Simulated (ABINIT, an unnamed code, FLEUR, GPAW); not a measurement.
## Code comparison for LaBi₂ClO₄ (P4/mmm, 8 atoms in the cell)

Self-consistent single point.

```
CELL_PARAMETERS angstrom
      3.98890     0.00000     0.00000
      0.00000     3.98890     0.00000
      0.00000     0.00000     9.33319
ATOMIC_POSITIONS crystal
  La 0.00000 0.00000 0.00000
  Bi 0.50000 0.50000 0.27838
  Bi 0.50000 0.50000 0.72162
  Cl 0.00000 0.00000 0.50000
  O  0.00000 0.50000 0.16166
  O  0.00000 0.50000 0.83834
  O  0.50000 0.00000 0.16166
  O  0.50000 0.00000 0.83834
```

Shared settings, as the unnamed code writes them: kpoints.mp_grid.grid = 1 1 1; scf.occupations.method = fermi_dirac; scf.occupations.width = 0.02 eV. Potentials and cutoffs stand in the table.

```
code                                                                           model  largest force (eV/Å)           cutoff
------  ----------------------------------------------------------------------------  --------------------  ---------------
FLEUR   LDA (Perdew-Zunger), all-electron FLAPW (FLEUR), scalar-relativistic valence                 4.833  Kmax 4.2 1/bohr
ABINIT                                            LDA (PW92), PAW (JTH v2.0 LDA PAW)                 4.768           707 eV
GPAW                   LDA (Perdew-Wang 92), GPAW PAW datasets LDA (gpaw-data 1.0.1)                 4.755           900 eV
unnamed                                  LDA (PW92), default PAW files made with PBE                 4.741          default
```

Size of the force on each atom (eV/Å): Sizes of forces hide their directions.

| code | La1 | Bi2 | Bi3 | Cl4 | O5 | O6 | O7 | O8 |
|---|---|---|---|---|---|---|---|---|
| FLEUR | 0.000 | 4.833 | 4.833 | 0.000 | 1.281 | 1.281 | 1.281 | 1.281 |
| ABINIT | 0.000 | 4.768 | 4.768 | 0.000 | 1.268 | 1.268 | 1.268 | 1.268 |
| GPAW | 0.000 | 4.755 | 4.755 | 0.000 | 1.247 | 1.247 | 1.247 | 1.247 |
| unnamed code | 0.000 | 4.741 | 4.741 | 0.000 | 1.211 | 1.211 | 1.211 | 1.211 |

On the unnamed code's run: spin-orbit coupling is off.

The spread over the programs that give each value: largest force within 0.092 eV/Å.

FLEUR treats all electrons, but the usual bases taken here (sphere radii, linearisation, local orbitals, empty states) were not tested for convergence, so the values are no reference for the others. 

On the base mesh (6 6 3) the unnamed code gave a largest force of 0.593 eV/Å, against 4.741 eV/Å here.

Most of the force in the table thus comes from sampling a single k-point and says nothing about how far the crystal is from equilibrium: the table only compares the programs at equal settings.

The starting cell comes from a database of computed structures (which also holds hypothetical and non-ambient phases and stackings), without a prior relaxation at this level.

Left out of this page: CP2K (on another mesh).

Keys are those of the unnamed code.
